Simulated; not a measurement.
System: BaTiO3 (R3m, No. 160, 5 atoms in the cell; start mp-5020). Method: PBEsol (plane waves, PAW).

Settings: plane-wave cutoff 500 eV, 10×10×10 k mesh, gaussian smearing 0.02 eV, no spin polarisation, scalar-relativistic PAW data made under PBE.

Cell (relaxed at this level):

```cif
data_BaO3Ti
_chemical_formula_sum 'Ba1 Ti1 O3'
_space_group_name_H-M_alt 'P 1'
_space_group_IT_number 1
_cell_length_a 3.98930
_cell_length_b 3.98930
_cell_length_c 3.98930
_cell_angle_alpha 89.864
_cell_angle_beta 89.864
_cell_angle_gamma 89.864
loop_
_space_group_symop_operation_xyz
  'x, y, z'
loop_
_atom_site_label
_atom_site_type_symbol
_atom_site_fract_x
_atom_site_fract_y
_atom_site_fract_z
_atom_site_occupancy
Ba1 Ba 0.00050 0.00050 0.00050 1
Ti1 Ti 0.51162 0.51162 0.51162 1
O1 O 0.48844 0.98210 0.48844 1
O2 O 0.48844 0.48844 0.98210 1
O3 O 0.98210 0.48844 0.48844 1
```

Question: Estimate the band gap that the calculation returns.

Answer: 
band gap: 2.32 eV (on the SCF k mesh)

Note: the relaxation could not lower the start's symmetry, so the cell can be a saddle point above a distorted one.

Spin–orbit coupling is not included.

Static lattice: no zero-point or thermal effects.

It cost about 100 core-seconds (a rough figure) of CPU time.

A start named mp-… is a Materials Project structure, which need not be a measured phase.

The program is an electronic-structure code.
